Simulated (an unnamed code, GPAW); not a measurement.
An unnamed-code input for a self-consistent single point of SrC2 (P1, 6 atoms in the cell) (DFT, LDA (PW92), plane waves, PAW files made with PBE):

Unnamed-code input:
```yaml
# SrC2
crystal:
  lattice:
    - [3.52913000, -2.21583500, 0.00000000]
    - [3.52913000, 2.21583500, 0.00000000]
    - [-2.38547000, 0.00000000, 7.41439300]
  atoms:
    - { symbol: Sr, position: [0.16408300, 0.81697700, 0.74911800] }
    - { symbol: Sr, position: [0.79902200, 0.18523200, 0.24139400] }
    - { symbol: C, position: [0.44128300, 0.12321700, 0.56198400] }
    - { symbol: C, position: [0.58008000, 0.87176300, 0.45003400] }
    - { symbol: C, position: [0.87705300, 0.57975400, 0.93792800] }
    - { symbol: C, position: [0.13847900, 0.42305700, 0.05954200] }
kpoints:
  mp_grid:
    grid: [6, 6, 3]
hamiltonian:
  xc: lda
  pseudopotentials:
    paw: { folder: ./paw }
    kind: paw
scf:
  occupations:
    method: fixed
output:
  forces: true
  eigenvalues: true
  stress: true
```

Give the GPAW input for the same structure, mesh, smearing and functional.

This is the input that was run; spellings and numerical settings could be chosen otherwise.

```python
from ase import Atoms
from ase.units import GPa
from gpaw import GPAW

atoms = Atoms(['Sr', 'Sr', 'C', 'C', 'C', 'C'],
              cell=[[3.529130, -2.215835, 0.000000],
                    [3.529130, 2.215835, 0.000000],
                    [-2.385470, 0.000000, 7.414393]],
              scaled_positions=[[0.164083, 0.816977, 0.749118],
                                [0.799022, 0.185232, 0.241394],
                                [0.441283, 0.123217, 0.561984],
                                [0.580080, 0.871763, 0.450034],
                                [0.877053, 0.579754, 0.937928],
                                [0.138479, 0.423057, 0.059542]],
              pbc=True)

calc = GPAW(mode={'name': 'pw', 'ecut': 950},
            xc='LDA',
            kpts={'size': (6, 6, 3), 'gamma': True},
            occupations={'name': 'fermi-dirac', 'width': 0.0},
            nbands=-4,
            convergence={'density': 1e-05, 'energy': 1e-05, 'bands': -2},
            symmetry={'symmorphic': False, 'tolerance': 0.0005},
            maxiter=100)

atoms.calc = calc

energy = atoms.get_potential_energy()
print('Energy (eV):', round(energy, 6))
forces = atoms.get_forces()
print('Forces (eV/Ang):')
print(forces.round(5))
stress = atoms.get_stress()
print('Stress (GPa, Voigt):', (stress / GPa).round(4))
```

Basis, cutoffs, solver keys and any potentials are the target program's own. This input uses DFT LDA (Perdew-Wang 92), plane waves, GPAW PAW datasets LDA (gpaw-data 1.0.1). LDA parametrisations can differ slightly between programs.

The starting cell comes from a database of computed structures (which also holds hypothetical and non-ambient phases and stackings), without a prior relaxation at this level. For this run, on top of that: atoms moved at random.
